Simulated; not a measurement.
```xyz
12
Lattice="3.4374 0.0000 0.0000 -1.7187 2.9769 0.0000 0.0000 0.0000 40.7400" Properties=species:S:1:pos:R:3 pbc="T T T"
Se     1.7187     0.9923     9.1698
Ta     0.0000     1.9846    10.8559
Se     1.7187     0.9923    12.5284
Se     0.0000     1.9846    15.5219
Ta     1.7187     0.9923    17.1994
Se     0.0000     1.9846    18.8751
Se     1.7187     0.9923    21.8649
Ta     0.0000     1.9846    23.5406
Se     1.7187     0.9923    25.2181
Se     0.0000     1.9846    28.2116
Ta     1.7187     0.9923    29.8841
Se     0.0000     1.9846    31.5702
```

Calculation: PBE+D3(BJ) (plane waves to 420 eV, PAW). No spin–orbit coupling; the runs are not spin-polarised. Its k-point mesh 15×15×1, Fermi–Dirac width 0.05 eV. A dipole correction is on.

**Question.** Name the layers and their stacking, and give its main results.

**Answer.** 4 layers of TaSe2, started at antiparallel, no shift (TaSe2 trigonal-prismatic (1H); facing atoms over hollows or bridges).
```
Quantity                                                                Value
-----------------------------------------------------------  ----------------
step of the vacuum level across the stack (top less bottom)           0.00 eV
work functions of the lower and upper faces                  5.41 and 5.41 eV
```
